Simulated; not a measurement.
Start of a relaxation of a bare Cu wire along [110], 9 atoms a period:

```
CELL_PARAMETERS angstrom
     16.50000     0.00000     0.00000
      0.00000    18.50000     0.00000
      0.00000     0.00000     2.56680
ATOMIC_POSITIONS crystal
  Cu 0.34444 0.50000 0.00000
  Cu 0.42222 0.40189 0.50000
  Cu 0.42222 0.59811 0.50000
  Cu 0.50000 0.30378 0.00000
  Cu 0.50000 0.50000 0.00000
  Cu 0.50000 0.69622 0.00000
  Cu 0.57778 0.40189 0.50000
  Cu 0.57778 0.59811 0.50000
  Cu 0.65556 0.50000 0.00000
```

The numbers are results of PBE (plane waves to 420 eV, PAW), not measurements. Mesh 1×1×24. No spin polarisation. It repeats along c; a and b span vacuum. An idealised model, cut from the bulk lattice. Fermi–Dirac width 0.05 eV. Atoms and the period are free.

Question: What does it relax into, and how much energy is released?

Answer: The free energy falls by 0.250 eV a period.

```
CELL_PARAMETERS angstrom
     16.50000     0.00000     0.00000
      0.00000    18.50000     0.00000
      0.00000     0.00000     2.47716
ATOMIC_POSITIONS crystal
  Cu 0.35054 0.50000 0.00000
  Cu 0.42117 0.40085 0.50000
  Cu 0.42117 0.59915 0.50000
  Cu 0.50000 0.30866 0.00000
  Cu 0.50000 0.50000 0.00000
  Cu 0.50000 0.69134 0.00000
  Cu 0.57883 0.40085 0.50000
  Cu 0.57883 0.59915 0.50000
  Cu 0.64946 0.50000 0.00000
```
